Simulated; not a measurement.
## PbF2 under a change: strain tensor (xx, yy, zz, yz, xz, xy) = (+2.48, +2.08, +1.74, −0.93, −0.20, +0.38) %

The parent structure is PbF2 in the fluorite structure (space group Fm-3m, No. 225; a = 6.001 Å). Axes: x, y, z lie along the cube axes.

One thing is altered: strain tensor (xx, yy, zz, yz, xz, xy) = (+2.48, +2.08, +1.74, −0.93, −0.20, +0.38) %, atoms relaxed at fixed cell.

All numbers come from DFT with PBE, PAW potentials and a 420 eV plane-wave cutoff, no spin-orbit coupling. Γ-centred 10×10×10 mesh, Fermi–Dirac width 0.05 eV.

The volume per atom increases by 1.156 Å³, from 18.01 Å³ to 19.16 Å³ and the space group goes from Fm-3m (No. 225) to P-1 (No. 2). The energy increases by 14 meV/atom and the pressure (mean of the normal stresses, compression positive) goes from zero to -35.6 kbar. The band gap falls by 0.06 eV (4.42 eV → 4.36 eV) and the gap character is indirect, R → V. The electron mass becomes 2.2 mₑ along k, 0.52 mₑ across (at X) (base: 2.5 mₑ along k, 0.51 mₑ across (at X)) and the valley order (the lowest conduction-band minima on the path, energy above the VBM, named in the base's zone) changes from X along ⟨100⟩ 4.42 eV; L along ⟨111⟩ 5.03 eV; a point along ⟨110⟩, about 0.6 Å⁻¹ from Γ 5.40 eV to X along [001] 4.36 eV; X along [010] 4.37 eV; X along [100] 4.38 eV; L along [11-1] 4.91 eV. The stress (xx, yy, zz, yz, xz, xy; compression positive) is (-3.76, -3.55, -3.37, 0.29, 0.06, -0.12) GPa.

Cost of the whole job for the changed cell (relaxation, final SCF and bands): around 60 core-seconds (rough).

With Pb present, leaving out spin-orbit coupling can change the band edges. Effective masses come from finite differences of ±0.01 Å⁻¹. Along k means along the line from Γ to the band edge. Whether these cells are dynamically stable was not tested. Labels are those of the standard path for the cell's own space group.
